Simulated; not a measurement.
W on the 1x1 (110) surface of bcc Ta, one in a 2x2 cell, energies for each (31.2 Å²). Energies are against an atom of bcc W, without zero-point or thermal terms; each row is named by its start.

Level of theory: PBE (plane waves to 420 eV, PAW).

Model: 17-atom slab, 6.8 Å thick at the start under the adsorbate (thin: gaps and levels are the slab's own), 5x5x1 mesh, Fermi-Dirac 0.1 eV, dipole correction, 8 atoms held, the rest relaxed; each run with such symmetry as its start has; spin-polarised, no spin-orbit, no U, no dispersion correction.

A negative adsorption energy means that the adsorbate is more stable on the surface than in its reference. Starts that drift may end in the same place. Heights count from the host atoms within 0.3 Å of the top one.

```csv
starting site,E_ads (eV),height (Å),nearest host atom (Å),bonded to,Δ work function (eV),lateral drift (Å),moment (μB)
top Ta,[?],[?],Ta 2.25,1 Ta,-0.78,0.0,0.0
hollow Ta-Ta-Ta,1.83,1.67,Ta 2.51,4 Ta,-0.88,0.6,0.0
bridge Ta-Ta (span 2.9 Å),2.85,1.84,Ta 2.43,4 Ta,-0.94,0.0,0.0
bridge Ta-Ta (span 3.3 Å),1.83,1.66,Ta 2.51,4 Ta,-0.88,0.0,0.0
```

### Question
Fill in the missing entries.

### Answer

- top Ta, E_ads (eV): 4.03
- top Ta, height (Å): 1.74
